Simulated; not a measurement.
Start of a relaxation of bcc W (1 1 1) on zinc-blende BN (1 1 1) (film strained to the substrate, started from cuts of the bulks and a machine-learned relaxation), prepared with a machine-learned potential:

```xyz
52
Lattice="4.4395 0.0000 -0.0289 -2.2197 3.8447 -0.0341 -0.7215 0.4250 25.4354" Properties=species:S:1:pos:R:3 pbc="T T T"
B     -0.2441     0.2623     0.8619
B      1.9935     1.5460     1.1853
B     -0.2253     2.8324     1.1919
B     -0.9504     1.5599     3.2031
B      1.2700     2.8635     3.1746
B      1.2495     0.2895     3.2006
B     -1.6884     2.8758     5.2746
B      2.7496     0.3133     5.2773
B      0.5311     1.5950     5.2761
B     -0.1959     0.3398     7.3874
B      2.0239     1.6213     7.3577
B     -0.1959     2.9028     7.3561
B     -0.9140     1.6504     9.4669
B      1.3063     2.9333     9.4357
B      1.3067     0.3691     9.4682
B     -1.6221     2.9633    11.5510
B      2.8165     0.4011    11.5622
B      0.5973     1.6839    11.5494
B     -2.3007     4.2784    13.6364
B      2.0927     1.7348    13.6480
B     -0.1224     2.9766    13.6447
N     -0.9662     1.5607     1.5324
N      1.2543     2.8261     1.5070
N      1.2582     0.2708     1.5262
N     -1.6908     2.8541     3.6598
N      2.7392     0.2954     3.6616
N      0.5280     1.5803     3.6613
N     -0.2061     0.3195     5.7903
N      2.0137     1.6011     5.7608
N     -0.2060     2.8826     5.7591
N     -0.9318     1.6277     7.8803
N      1.2883     2.9103     7.8494
N      1.2887     0.3464     7.8819
N     -1.6472     2.9393     9.9647
N      2.7921     0.3768     9.9731
N      0.5726     1.6585     9.9647
N     -0.1293     0.4102    12.0809
N      2.0803     1.6941    12.0544
N     -0.1377     2.9677    12.0520
N     -0.8589     1.7101    14.1502
N      1.3712     3.0271    14.1210
N     -0.8211     4.2766    14.1328
W     -1.4779     3.0742    16.5968
W      2.9287     0.4829    15.8025
W      3.0147     0.5475    18.4901
W      0.7666     1.8103    17.5786
W      0.8543     1.8673    20.3633
W     -1.3953     3.1304    19.4329
W     -1.3116     3.1855    22.3106
W      3.0984     0.6026    21.2852
W      3.1583     0.6450    23.9680
W      0.9240     1.9171    23.1594
```

All values below come from PBE (plane waves to 420 eV, PAW). No spin–orbit coupling; the runs are not spin-polarised. Its k-point mesh 7×7×1, Fermi–Dirac width 0.05 eV.

Held fixed: cell quantities a, b, gamma; free forces relaxed under 0.04 eV/Å.

Q: What does it relax into, and how much energy is released?

A: The energy falls by 2.159 eV, and the end has space group P1.

```xyz
52
Lattice="4.4396 0.0000 -0.0159 -2.2193 3.8448 0.0495 -0.6521 1.0108 24.6212" Properties=species:S:1:pos:R:3 pbc="T T T"
B     -0.0947     0.7466     0.7656
B      2.0937     1.9538     0.7707
B     -0.1746     3.2996     0.7939
B     -0.8643     1.9776     2.8655
B      1.3558     3.2589     2.8987
B      1.3554     0.6957     2.8700
B     -1.5976     3.2345     4.9951
B      2.8450     0.6731     4.9515
B      0.6221     1.9566     4.9733
B     -0.1090     0.6508     7.0595
B      2.1105     1.9319     7.0654
B     -0.1094     3.2140     7.0872
B     -0.8418     1.9094     9.1738
B      1.3782     3.1915     9.1796
B      1.3783     0.6281     9.1521
B     -1.5740     3.1687    11.2878
B      2.8654     0.6054    11.2537
B      0.6458     1.8871    11.2615
B     -2.2908     4.4283    13.4203
B      2.1247     1.8764    13.3767
B     -0.0932     3.1319    13.3979
N     -0.8701     1.9947     1.2635
N      1.3499     3.2765     1.2623
N      1.3499     0.7124     1.3083
N     -1.6054     3.2511     3.4036
N      2.8408     0.6888     3.3600
N      0.6169     1.9760     3.3818
N     -0.1144     0.6679     5.4700
N      2.1046     1.9488     5.4759
N     -0.1152     3.2313     5.4978
N     -0.8477     1.9264     7.5844
N      1.3725     3.2089     7.5900
N      1.3728     0.6450     7.5630
N     -1.5796     3.1858     9.6975
N      2.8597     0.6226     9.6591
N      0.6401     1.9043     9.6734
N     -0.0832     0.6029    11.7618
N      2.1203     1.8884    11.7677
N     -0.0944     3.1537    11.7893
N     -0.8498     1.8389    13.8743
N      1.3905     3.1716    13.8805
N     -0.7948     4.4103    13.9015
W     -1.5558     3.1093    16.4478
W      2.8803     0.5556    15.5811
W      2.8899     0.5266    18.2279
W      0.6662     1.8185    17.2745
W      0.6769     1.7870    20.1422
W     -1.5462     3.0796    19.1767
W     -1.5361     3.0485    21.9860
W      2.8995     0.4962    20.9661
W      2.9089     0.4671    23.6076
W      0.6869     1.7563    22.9549
```
